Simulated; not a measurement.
PBE-D3(BJ) against r2SCAN+rVV10: BaH$_{2}$, biaxial strain −2.23 %, plane normal [001]

The reference is BaH2 (space group P-3m1, No. 164; a = 4.036 Å, c = 3.459 Å). Axes: x lies along a and z along c of the hexagonal cell.

(Cell as relaxed with PBE-D3(BJ).)

Levels (PAW): PBE-D3(BJ) (420 eV, scalar-relativistic without spin-orbit coupling); r2SCAN+rVV10 (500 eV, no spin-orbit coupling).

Each level relaxes its own structure.

```
base                 PBE-D3(BJ)  r2SCAN+rVV10
-------------------  ----------  ------------
volume per atom        16.26 Å³      16.90 Å³
lattice parameter a     4.036 Å       4.089 Å
band gap                0.71 eV       1.15 eV
```

One thing is altered: biaxial strain −2.23 %, plane normal [001] (Cartesian); in-plane vectors clamped, the third vector and the atoms free.

```tsv
quantity	PBE-D3(BJ)	r2SCAN+rVV10
electron mass (principal values)	0.29, 1.3, 1.3 mₑ	0.30, 1.3, 1.3 mₑ
volume per atom	15.26 Å³	15.84 Å³
pressure	1.14 GPa	1.23 GPa
```

PBE-D3(BJ)'s volume per atom lies 0.59 Å³ below r2SCAN+rVV10's (3.7 %); PBE-D3(BJ)'s pressure lies 0.09 GPa below r2SCAN+rVV10's. Neither level is exact; r2SCAN+rVV10 is the comparison here, not a measurement.

Masses are band curvatures over ±0.01 Å⁻¹ around the edge. One number stands for values within 4 % of each other. No symmetry-breaking start was tried, so stability is untested. The base is a generated model structure; BaH2 need not exist in this form.
